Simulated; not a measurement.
Results of PBEsol-D3(BJ) (PAW) for antiferromagnetic (type II) rock-salt FeO.

Run with plane-wave cutoff 520 eV, 14×14×14 k mesh, Fermi–Dirac smearing 0.01 eV, spin-polarised with opposed moments, scalar-relativistic PAW data made under PBE.

Equation-of-state points:

```tsv
V (Å³/atom)	E − E_lowest (meV/atom)
8.689	9.44
8.870	2.28
9.051	0.00
9.232	2.14
9.413	8.31
```

Problem. What bulk modulus B0 and pressure derivative B′ does a third-order Birch–Murnaghan fit give?

Solution. V0 = 9.051 Å³/atom, B0 = 196 GPa, B′ = 3.8 (fit to the energies at full precision).

Shape and atoms are relaxed at each volume.

Measured, for comparison: bulk modulus 179 ± 1 GPa (300 K, copied from a table, unchecked, parameter at 300 K and zero pressure of a thermodynamic fit to measurements, isothermal; as tabulated in BurnMan's mineral tables); equilibrium volume per atom 10.18 Å³/atom (temperature not stated, extrapolated to stoichiometric FeO, cubic cell; as tabulated in Kolorenč and Mitas (2008), arXiv:0712.3610). Computed (rounded) less measured: bulk modulus not scored (unchecked), equilibrium volume per atom -11.1 %.

Note: the gap of the solid is closed in this run; this level leaves the solid without a gap, although one is measured; the bulk modulus comes from volumes at which shape and atoms were relaxed.

Computing time: roughly 30 core-minutes.
